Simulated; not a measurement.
Energy of HgTe in a hypothetical h-BN-type structure (flat layers, space group No. 194) less that of zinc-blende HgTe, by level of theory

No measured value is used here.

| level (code) | value (meV/atom) |
|---|---|
| PBE | 144 |
| PBEsol | 149 |
| PBE-D3(BJ) | 142 |

Density-functional levels without +SOC have no spin–orbit coupling. Each level is taken at its own relaxed cell. The program's density-functional and Hartree–Fock values are scalar-relativistic unless marked +SOC, with PAW data made under PBE.

The program is a quantum-chemistry and plane-wave code.
